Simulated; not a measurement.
A structure of wurtzite GaN, (11-20) cell, strained to InN (held in plane at the lattice of InN) off equilibrium:

```xyz
8
Lattice="6.2010 0.0000 0.0000 0.0000 5.7889 0.0000 0.0000 0.0000 2.9759" Properties=species:S:1:pos:R:3 pbc="T T T"
Ga     0.0000     0.0000     0.0000
N      0.0000     2.1766     0.0000
Ga     4.1340     2.8944     0.0000
N      4.1340     5.0711     0.0000
Ga     3.1005     0.0000     1.4879
N      3.1005     2.1766     1.4879
Ga     1.0335     2.8944     1.4879
N      1.0335     5.0711     1.4879
```

All values below come from PBE (plane waves to 420 eV, PAW). No spin–orbit coupling. Its k-point mesh 5×6×10, Fermi–Dirac width 0.01 eV.

**Question.** What forces act on the atoms (eV/Å, in the order given), and what is the pressure?

**Answer.** 
```tsv
atom	Fx	Fy	Fz
Ga1	-0.357	0.245	0.000
N2	-0.588	-0.245	0.000
Ga3	0.357	0.245	0.000
N4	0.588	-0.245	0.000
Ga5	-0.357	0.245	0.000
N6	-0.588	-0.245	0.000
Ga7	0.357	0.245	0.000
N8	0.588	-0.245	0.000
```

Pressure: -12.13 GPa.
